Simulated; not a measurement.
## Response to strain in KMgF3

Start from KMgF3 in the cubic perovskite structure (space group Pm-3m, No. 221; a = 4.0541 Å). Axes: x, y, z lie along the cube axes.

Strains are applied to the cell and any free atomic positions relax; under biaxial strain the out-of-plane vector relaxes too.

Method: PBE, no spin-orbit coupling.

Notes on the quantities. energy relative to the base: free energy F.

| biaxial strain, plane normal [001], relaxed out of plane (%) | energy relative to the base (meV/atom) |
|---|---|
| -3 | 11.2 |
| -2.4 | 7.1 |
| -1.8 | 3.9 |
| -1.2 | ? |
| -0.6 | 0.4 |
| 0 | 0.0 |

Question: Fit ΔE = Aε² + Bε³ (ε in %) to the rows shown and predict the withheld row.

Answer: Least squares on the printed values gives A = 1.16 and B = -0.030 meV/atom (largest residual 0.0 meV/atom); this predicts 1.7 meV/atom, and the run gives 1.7 meV/atom, in agreement.

Whether these cells are dynamically stable was not tested.
